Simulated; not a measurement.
## ZnO (wurtzite type) under epitaxial strain on (10-10)

In-plane vectors held, the normal and the atoms relaxed at PBE; strains carry about 0.1 % of mesh error. Materials are held in the type named, stable or not.

Values marked by level come from PBE (plane waves to 420 eV, PAW); r2SCAN (plane waves to 500 eV, PAW); PBE with spin-orbit coupling (plane waves to 420 eV, PAW); HSE06 (plane waves to 420 eV, PAW); HSE06 with spin-orbit coupling (plane waves to 420 eV, PAW). Geometries and values that name no level are of the first. Values not marked SOC have no spin–orbit coupling; PBE gaps are too small against experiment. HSE06 ran on meshes of its own (6×4×4, 6×4×3, 5×3×3, 5×4×3); its edges and gaps are taken over the mesh and over extra points off it, mostly where PBE has its edges.

| in-plane lattice of | strain a1 (%) | strain a2 (%) | strain along the normal (%) | PBE gap (eV) | HSE06 gap (eV) | HSE06+SOC gap (eV) |
|---|---|---|---|---|---|---|
| SiC | -5.72 | -4.15 | +5.39 | 0.69 | 2.40 | 2.39 |
| AlN | -4.55 | -5.21 | +5.37 | 0.72 | 2.43 | – |
| GaN -2 % | -3.83 | -2.93 | +3.68 | 0.72 | 2.42 | 2.42 |
| AlN +1 % | -3.60 | -4.26 | +4.29 | 0.74 | 2.44 | 2.44 |
| ZnO -3 % | -3.00 | -3.00 | +3.25 | 0.73 | 2.44 | 2.44 |
| AlN +2 % | -2.64 | -3.31 | +3.23 | 0.74 | 2.45 | 2.45 |
| ZnO -2 % | -2.00 | -2.00 | +2.15 | 0.74 | 2.44 | 2.44 |
| GaN | -1.87 | -0.95 | +1.53 | 0.73 | 2.42 | 2.42 |
| AlN +3 % | -1.69 | -2.36 | +2.16 | 0.75 | 2.45 | 2.45 |
| ZnO -1 % | -1.00 | -1.00 | +1.07 | 0.74 | 2.43 | 2.43 |
| ZnO +1 % | +1.00 | +1.00 | -1.05 | 0.69 | 2.36 | 2.36 |
| GaN +3 % | +1.07 | +2.03 | -1.56 | 0.66 | 2.32 | 2.32 |
| ZnO +2 % | +2.00 | +2.00 | -2.07 | 0.64 | 2.30 | 2.30 |
| CdO | +11.91 | +9.50 | -10.28 | 0.18 | 1.72 | – |
